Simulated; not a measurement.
LaOF (P4/nmm, No. 129, 6 atoms in the cell; start mp-7100) was calculated with PBEsol (plane waves, PAW).

Settings: plane-wave cutoff 520 eV, 8×8×6 k mesh (along the axes of the cell as run), perturbation theory, scalar-relativistic PAW data made under PBE.

Cell (relaxed at this level):

```yaml
crystal:
  lattice:
    - [4.04019, 0.00000, 0.00000]
    - [0.00000, 4.04019, 0.00000]
    - [0.00000, 0.00000, 5.77794]
  atoms:
    - { symbol: La, position: [0.50000, 0.00000, 0.71610] }
    - { symbol: La, position: [0.00000, 0.50000, 0.28390] }
    - { symbol: O, position: [0.00000, 0.00000, 0.50000] }
    - { symbol: O, position: [0.50000, 0.50000, 0.50000] }
    - { symbol: F, position: [0.50000, 0.50000, 0.00000] }
    - { symbol: F, position: [0.00000, 0.00000, 0.00000] }
```

**Question.** Estimate the electronic dielectric constant ε∞ (mean over three axes) and dielectric constant ε0 (ions relaxed) (mean over three axes) that the calculation returns.

**Answer.** 
electronic dielectric constant ε∞ (mean over three axes): 3.65
dielectric constant ε0 (ions relaxed) (mean over three axes): 14.7

Note: the relaxation could not lower the start's symmetry, so the cell can be a saddle point above a distorted one.

Spin–orbit coupling is not included.

Computing time: roughly 11 core-minutes.

A start named mp-… is a Materials Project structure, which need not be a measured phase.
